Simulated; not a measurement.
The parent structure is K in the bcc (W type) structure (space group Im-3m, No. 229; a = 5.288 Å; relaxed with 0.1 eV smearing). Axes: x, y, z lie along the cube axes.

Structures relaxed with the program, PBE, PAW, cutoff 420 eV, no spin-orbit coupling.

Base:

Simulated powder pattern, Cu Kα1, λ = 1.54056 Å (kinematic, ideal powder, no thermal factors, no anomalous dispersion; the 14 strongest lines at most, above 2 %, up to 2θ = 90°):

| 2θ (°) | I/Imax (%) | hkl |
|---|---|---|
| 23.78 | 100 | (110) |
| 33.87 | 19 | (200) |
| 41.81 | 39 | (211) |
| 48.66 | 12 | (220) |
| 54.86 | 16 | (310) |
| 60.61 | 3.7 | (222) |
| 66.05 | 17 | (321) |
| 76.34 | 7.9 | (330) |
| 81.30 | 4.4 | (420) |
| 86.19 | 3.9 | (332) |

After one change:

Simulated powder pattern, Cu Kα1, λ = 1.54056 Å (kinematic, ideal powder, no thermal factors, no anomalous dispersion; the 14 strongest lines at most, above 2 %, up to 2θ = 90°):

```
2θ (°)  I/Imax (%)
------  ----------
23.72          100
23.78           50
33.70          9.5
33.87           19
41.66           20
41.77           39
48.53           12
48.66          5.9
54.59          7.9
54.83          7.8
54.86          7.8
65.81          8.3
65.95          8.3
66.03          8.2
```

### Question
Name the change that was made.
(A) uniaxial strain ε_zz = −3.00 %
(B) uniaxial strain ε_zz = −0.50 %
(C) uniaxial strain ε_zz = −2.50 %
(D) uniaxial strain ε_zz = +0.50 %

### Answer
D, uniaxial strain ε_zz = +0.50 %. Its volume per atom is 74.31 Å³ against 73.94 Å³, and its space group is I4/mmm (No. 139).

Stability against distortions was not tested.
